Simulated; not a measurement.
Band-edge transport in semiconductors and insulators: SnO$_{2}$ (P4_2/mnm) under several functionals (unnamed code without spin-orbit coupling). The PBE cell:

```
SnO2
1.0
    4.82752     0.00000     0.00000
    0.00000     4.82752     0.00000
    0.00000     0.00000     3.23808
Sn O
2 4
Cartesian
  2.41376   2.41376   1.61904
  0.00000   0.00000   0.00000
  0.93378   3.89374   1.61904
  3.89374   0.93378   1.61904
  3.34754   3.34754   0.00000
  1.47998   1.47998   0.00000
```

```csv
Functional,cell relaxed with,volume (Å³/atom),band gap,electron conductivity mass,hole conductivity mass,"Seebeck coefficient, n-type 1e19 cm⁻³"
PBE,PBE,12.58,0.68 eV,0.176 mₑ,1.65 mₑ,-103 μV/K
PBEsol,PBEsol,12.18,0.92 eV,0.190 mₑ,1.55 mₑ,-110 μV/K
r2SCAN,PBEsol,12.18,…,…,…,…
```

Problem. Given the cheaper levels, estimate the r2SCAN row.

Solution. 
- r2SCAN, band gap: 1.68 eV
- r2SCAN, electron conductivity mass: 0.22 mₑ
- r2SCAN, hole conductivity mass: 1.60 mₑ
- r2SCAN, Seebeck coefficient, n-type 1e19 cm⁻³: -123 μV/K

For the band gap, PBE gives 0.68 eV and r2SCAN 1.68 eV: PBE lies 60 % below.

Masses are for dilute carriers at 300 K, harmonic means over directions unless an axis is named. Seebeck coefficients are for the stated density at 300 K, with one relaxation time for all states and whether or not that doping can be reached. Spin-orbit coupling is left out.
